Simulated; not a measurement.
We consider Ca(OH)2 (P-3m1, No. 164), described by r²SCAN+rVV10 (plane waves, PAW).

Settings: plane-wave cutoff 560 eV, 12×12×8 k mesh (along the axes of the cell as run), Fermi–Dirac smearing 0.01 eV, scalar-relativistic PAW data made under PBE.

Cell (relaxed at this level):

```xyz
5
Lattice="1.7839 -3.0898 0.0000 1.7839 3.0898 0.0000 0.0000 0.0000 4.7615" Properties=species:S:1:pos:R:3 pbc="T T T"
Ca     0.0000     0.0000     0.0000
H      1.7839     1.0299     2.6540
H      1.7839    -1.0299     2.1075
O      1.7839     1.0299     3.6175
O      1.7839    -1.0299     1.1440
```

Estimate the bulk modulus B0, band gap and pressure derivative B′ of the bulk modulus that the calculation returns.


- bulk modulus B0: 39.5 GPa
- band gap: 4.92 eV (direct)
- pressure derivative B′ of the bulk modulus: 7.7

Note: the relaxation could not lower the start's symmetry, so the cell can be a saddle point above a distorted one; the bulk modulus comes from volumes at which shape and atoms were relaxed.

The computed numbers hold no vibrational or temperature effects.
